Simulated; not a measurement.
Starting structure for Si on the 1x1 (111) surface of fcc Ag, one in a 1x1 cell, started at the site 'hollow Ag-Ag-Ag over Ag at depth 4.7 Å'.

```
CELL_PARAMETERS angstrom
      2.93338     0.00000     0.00000
     -1.46669     2.54038     0.00000
      0.00000     0.00000    26.50000
ATOMIC_POSITIONS crystal
  Ag 0.33333 0.66667 0.36572
  Ag 0.66667 0.33333 0.45551
  Ag 0.00000 0.00000 0.54449
  Ag 0.33333 0.66667 0.63428
  Si 0.66667 0.33333 0.71050
```

Level of theory: PBE (plane waves to 420 eV, PAW).

Set-up: 5 atoms, 7.1 Å thick at the start under the adsorbate (thin: gaps and levels are the slab's own); mesh 12x12x1; 0.1 eV smearing; dipole correction on; 2 atoms held, the rest relaxed; start symmetry kept, larger cells not searched; spin-polarised, no spin-orbit, no U, no dispersion correction. Held atoms (counted from 1): 1, 2.

Which atoms move most when this structure relaxes, how far, and what energy is gained?

the energy falls by 0.061 eV. The run ends with a moment of 0.0 μB a cell. At the end it is bonded to 3 Ag. In PBE it is, or lies within 0.03 eV of, the lowest of the starts that converged. Moves over a fifth of the largest (Å, atoms counted from 1):

| atom | Δx | Δy | Δz |
|---|---|---|---|
| Si5 | 0.00 | 0.00 | 0.22 |

Path of the relaxation:

```json
[
 {"step": "1", "E − E_final (eV)": "0.061", "largest force component (eV/Å)": "0.717"},
 {"step": "2", "E − E_final (eV)": "0.006", "largest force component (eV/Å)": "0.253"},
 {"step": "3", "E − E_final (eV)": "0.000", "largest force component (eV/Å)": "0.025"},
 {"step": "4", "E − E_final (eV)": "0.000", "largest force component (eV/Å)": "0.025"}
]
```
